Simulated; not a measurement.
The reference is Ge in the diamond structure (space group Fd-3m, No. 227; a = 5.7001 Å). Axes: x, y, z lie along the cube axes.

Structures relaxed with PBE-D3(BJ) (PAW, spin-orbit coupling left out).

Base:

Simulated powder pattern, Cu Kα, λ = 1.54184 Å (kinematic, ideal powder, no thermal factors, no anomalous dispersion; the 14 strongest lines at most, above 2 %, up to 2θ = 90°):

| 2θ (°) | I/Imax (%) | hkl |
|---|---|---|
| 27.10 | 100 | (111) |
| 44.98 | 75 | (220) |
| 53.30 | 45 | (311) |
| 65.50 | 12 | (400) |
| 72.25 | 18 | (331) |
| 82.99 | 24 | (422) |
| 89.30 | 14 | (511) |

After one change:

Simulated powder pattern, Cu Kα, λ = 1.54184 Å (kinematic, ideal powder, no thermal factors, no anomalous dispersion; the 18 strongest lines at most, above 2 %, up to 2θ = 90°):

```tsv
2θ (°)	I/Imax (%)
26.35	98
26.48	98
26.94	98
27.17	98
43.64	52
44.17	100
44.30	50
44.64	48
45.27	47
51.94	32
52.11	32
52.32	16
52.39	16
52.93	15
64.26	16
64.42	16
64.96	15
82.48	15
```

Q: Name the change that was made.
(A) isotropic strain −0.89 %
(B) strain tensor (xx, yy, zz, yz, xz, xy) = (+1.54, +0.79, +1.73, +0.50, −0.14, +1.75) %
(C) biaxial strain +2.41 %, plane normal [110]
(D) 5 GPa uniaxial compression along x

A: B, strain tensor (xx, yy, zz, yz, xz, xy) = (+1.54, +0.79, +1.73, +0.50, −0.14, +1.75) %. Its volume per atom is 24.09 Å³ against 23.15 Å³, and its space group is P-1 (No. 2).

A biaxial case was relaxed in a doubled cell and then solved in the primitive one. Only the symmetry that the load breaks is released, and stability is untested. The base started in C2/m and relaxed to Fd-3m at this level.
